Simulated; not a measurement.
The parent structure is V$_{5}$Si$_{3}$ (space group I4/mcm, No. 140; a = 9.309 Å, c = 4.677 Å). Axes: x, y, z lie along a, b, c of the conventional cell.

Computed with PBEsol, no spin-orbit coupling.

Before the change:

The pressure is 0.0 GPa, the band gap is zero and the shortest interatomic distance comes out as 2.339 Å.

Perturbation: tensor shear ε_xz = +0.86 % (engineering shear γ = 0.0172), atoms relaxed at fixed cell.

**Question.** What happens to the pressure, energy relative to the base, band gap and shortest interatomic distance?

**Answer.** The pressure (mean of the normal stresses, compression positive) stays 0.0 GPa; the energy grows by 1.3 meV/atom; the band gap remains zero; the shortest interatomic distance remains 2.339 Å.

Without a gap, meshes like the base's 9×9×9 leave anisotropic stresses uncertain by several tenths of a GPa, and small strain energies with them. The cells carry an imposed strain or load. Whether these cells are dynamically stable was not tested. Starting moments died away, wholly or in part, for the base; another magnetic solution may exist. The final runs are not spin-polarised. The zero or small gap of V5Si3 can change with the level of theory.
